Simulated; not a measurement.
Consider this model of amorphous In9Al9Zn9O36. The frame is taken from the quench, at a set temperature of 300 K (mean kinetic temperature of the stretch 314 K), run with the CHGNet potential and a short-range wall. O atoms were pushed apart under 1.9 Å during the dynamics, to hinder bonds among them. The volume is set by the preparation, not predicted. It is a model cell: composition and starting density were chosen by hand, and all elements were melted together. The stretch lasted under a few ps.

```
CELL_PARAMETERS angstrom
      9.20974     0.00000     0.00000
      0.00000     9.20974     0.00000
      0.00000     0.00000     9.20974
ATOMIC_POSITIONS crystal
  In 0.56066 0.18190 0.76356
  In 0.69670 0.82377 0.85609
  In 0.78342 0.11936 0.10820
  In 0.91654 0.51947 0.04807
  In 0.34598 0.83387 0.65481
  In 0.10250 0.95770 0.30979
  In 0.60718 0.57739 0.57487
  In 0.69025 0.95749 0.45572
  In 0.00312 0.80500 0.64045
  Al 0.80147 0.30614 0.38200
  Al 0.24766 0.10163 0.79820
  Al 0.27201 0.60661 0.10152
  Al 0.08721 0.25006 0.57599
  Al 0.52743 0.42075 0.25897
  Al 0.54558 0.47031 0.93025
  Al 0.34287 0.26243 0.11485
  Al 0.20238 0.56976 0.53505
  Al 0.43603 0.76635 0.33922
  Zn 0.20790 0.46459 0.82887
  Zn 0.88233 0.65627 0.38918
  Zn 0.10415 0.35404 0.28209
  Zn 0.36655 0.12239 0.41062
  Zn 0.66073 0.72292 0.16390
  Zn 0.89118 0.09858 0.76755
  Zn 0.90013 0.45262 0.69975
  Zn 0.38702 0.94114 0.06141
  Zn 0.05968 0.85584 0.00642
  O  0.16975 0.67475 0.70165
  O  0.65648 0.42857 0.41125
  O  0.39305 0.30699 0.32503
  O  0.69680 0.02072 0.67649
  O  0.38617 0.63707 0.49886
  O  0.71739 0.14243 0.32412
  O  0.59387 0.40843 0.74762
  O  0.89966 0.29602 0.55184
  O  0.28484 0.78716 0.21000
  O  0.83745 0.62581 0.60349
  O  0.20800 0.39196 0.62338
  O  0.10876 0.65422 0.00599
  O  0.60933 0.91455 0.05648
  O  0.75438 0.18516 0.90208
  O  0.30059 0.07548 0.18619
  O  0.37907 0.56052 0.94440
  O  0.55297 0.33556 0.08375
  O  0.07742 0.11335 0.70884
  O  0.86750 0.68499 0.18548
  O  0.27338 0.92524 0.87396
  O  0.22206 0.41719 0.12373
  O  0.45647 0.93508 0.44171
  O  0.00388 0.41416 0.86758
  O  0.54848 0.75987 0.71035
  O  0.36838 0.09726 0.64732
  O  0.69278 0.59164 0.96797
  O  0.06864 0.54147 0.40299
  O  0.99127 0.00485 0.12492
  O  0.63678 0.74993 0.37873
  O  0.89995 0.34991 0.22125
  O  0.32939 0.23658 0.91401
  O  0.92228 0.88552 0.83653
  O  0.17323 0.87133 0.50144
  O  0.90461 0.88067 0.45440
  O  0.46878 0.59652 0.20501
  O  0.12129 0.18096 0.40377
```

Calculation: PBE, scalar-relativistic without spin-orbit coupling (plane waves to 420 eV, PAW). Sampling: the zone centre alone; Fermi-Dirac width 0.02 eV; no spin polarisation.

Task: What static pressure (without the ions' kinetic part) does the frame have on this sampling and cutoff?

Result: 2.16 GPa

Task: Give the DFT forces beside those of the CHGNet potential, and the mean absolute difference of the components.

Result: 
| atom | Fx | Fy | Fz | Fx CHGNet | Fy CHGNet | Fz CHGNet |
|---|---|---|---|---|---|---|
| In1 | -0.51 | 0.22 | -0.26 | -0.47 | 0.27 | -0.09 |
| In2 | 0.36 | -0.07 | 0.41 | 0.28 | -0.02 | 0.30 |
| In3 | 0.29 | -0.35 | 0.31 | 0.15 | -0.34 | 0.14 |
| In4 | 0.43 | 0.08 | -0.35 | 0.26 | 0.09 | -0.27 |
| In5 | -0.01 | 0.77 | -0.07 | -0.13 | 0.78 | -0.13 |
| In6 | 0.31 | 0.29 | 0.70 | 0.25 | 0.25 | 0.48 |
| In7 | -0.61 | 0.62 | 0.55 | -0.48 | 0.48 | 0.46 |
| In8 | -0.14 | -0.18 | 0.60 | -0.10 | -0.03 | 0.55 |
| In9 | -0.78 | 0.53 | 0.07 | -0.71 | 0.31 | 0.13 |
| Al10 | 0.58 | 0.21 | 0.68 | 0.48 | 0.26 | 0.63 |
| Al11 | 0.57 | 0.21 | 0.70 | 0.16 | 0.22 | 0.48 |
| Al12 | 0.73 | 0.48 | -0.08 | 0.60 | 0.26 | -0.06 |
| Al13 | 0.17 | 0.16 | -0.95 | 0.21 | 0.09 | -0.65 |
| Al14 | 0.18 | 0.44 | 1.07 | 0.20 | 0.37 | 0.82 |
| Al15 | 0.35 | 0.52 | 0.25 | 0.35 | 0.27 | 0.16 |
| Al16 | 0.11 | -0.69 | 0.15 | 0.15 | -0.49 | 0.13 |
| Al17 | 0.62 | -0.67 | 0.10 | 0.44 | -0.53 | 0.14 |
| Al18 | -0.57 | -1.60 | 0.85 | -0.50 | -1.27 | 0.86 |
| Zn19 | 0.48 | 0.77 | 0.93 | 0.46 | 0.63 | 0.73 |
| Zn20 | 0.48 | 0.20 | -0.33 | 0.42 | 0.09 | -0.14 |
| Zn21 | 0.28 | 0.48 | 0.57 | 0.20 | 0.48 | 0.47 |
| Zn22 | -0.29 | 0.03 | 0.21 | -0.36 | -0.01 | 0.25 |
| Zn23 | 0.46 | -0.36 | -0.69 | 0.38 | -0.35 | -0.60 |
| Zn24 | -1.93 | -0.15 | 0.63 | -1.66 | -0.02 | 0.68 |
| Zn25 | -0.40 | 0.27 | 0.07 | -0.47 | 0.27 | 0.04 |
| Zn26 | 0.19 | -0.78 | -0.38 | 0.25 | -0.75 | -0.46 |
| Zn27 | 0.24 | -1.18 | -0.76 | 0.19 | -0.94 | -0.72 |
| O28 | 0.66 | -1.40 | -0.39 | 0.75 | -1.30 | -0.43 |
| O29 | -0.04 | -0.19 | -1.28 | -0.08 | -0.20 | -1.20 |
| O30 | 0.07 | 0.08 | -0.82 | 0.16 | 0.17 | -0.92 |
| O31 | 0.38 | 0.19 | -0.01 | 0.27 | 0.06 | 0.12 |
| O32 | -0.44 | 0.01 | -0.77 | -0.55 | 0.04 | -0.77 |
| O33 | 0.09 | -0.21 | -0.16 | 0.04 | -0.05 | -0.17 |
| O34 | -0.36 | -0.04 | 0.23 | -0.45 | -0.01 | 0.16 |
| O35 | -0.62 | 0.03 | -0.05 | -0.53 | 0.08 | -0.13 |
| O36 | 0.11 | -0.20 | -0.25 | 0.23 | -0.23 | -0.13 |
| O37 | -0.41 | -0.14 | 0.45 | -0.21 | -0.03 | 0.31 |
| O38 | -0.19 | 0.09 | 0.04 | -0.14 | 0.05 | 0.00 |
| O39 | -0.10 | 0.54 | 0.52 | 0.01 | 0.43 | 0.52 |
| O40 | 0.15 | 0.04 | -0.24 | 0.07 | 0.03 | -0.12 |
| O41 | -0.07 | 0.11 | 0.10 | 0.01 | 0.01 | 0.05 |
| O42 | 0.12 | 1.74 | -0.40 | 0.09 | 1.57 | -0.23 |
| O43 | -0.28 | -0.34 | -1.57 | -0.22 | -0.26 | -1.39 |
| O44 | -0.85 | 0.10 | -0.09 | -0.78 | 0.04 | 0.09 |
| O45 | 1.49 | 0.45 | 0.29 | 1.61 | 0.48 | 0.12 |
| O46 | -0.38 | 0.40 | 0.41 | -0.35 | 0.43 | 0.14 |
| O47 | -0.12 | 0.30 | 0.17 | -0.02 | 0.26 | 0.25 |
| O48 | -0.21 | -0.57 | 0.42 | -0.01 | -0.45 | 0.44 |
| O49 | -0.15 | 0.15 | -0.79 | -0.10 | -0.09 | -0.62 |
| O50 | -0.51 | -0.53 | 0.03 | -0.43 | -0.59 | -0.14 |
| O51 | 0.20 | -0.79 | -0.11 | 0.30 | -0.70 | 0.02 |
| O52 | 0.66 | 0.51 | 0.66 | 0.61 | 0.54 | 0.64 |
| O53 | 0.54 | 0.70 | -0.35 | 0.36 | 0.65 | -0.16 |
| O54 | 0.59 | 0.16 | 0.07 | 0.66 | 0.07 | 0.21 |
| O55 | -1.00 | 0.90 | -0.09 | -0.97 | 0.70 | -0.15 |
| O56 | -0.28 | -0.75 | -0.22 | -0.47 | -0.90 | -0.39 |
| O57 | -0.90 | -0.51 | -0.74 | -0.84 | -0.53 | -0.52 |
| O58 | 0.20 | -0.60 | -0.16 | 0.05 | -0.65 | -0.29 |
| O59 | -1.01 | -0.42 | 0.22 | -0.83 | -0.26 | 0.20 |
| O60 | 1.04 | -0.21 | 0.35 | 0.91 | -0.20 | 0.26 |
| O61 | -0.57 | 0.38 | -1.03 | -0.37 | 0.44 | -0.90 |
| O62 | 0.10 | 0.32 | 0.91 | 0.18 | 0.57 | 0.94 |
| O63 | 0.49 | -0.55 | -0.32 | 0.44 | -0.53 | -0.13 |
(forces in eV/Å)
Mean absolute difference 0.099 eV/Å against an r.m.s. DFT component of 0.56 eV/Å.
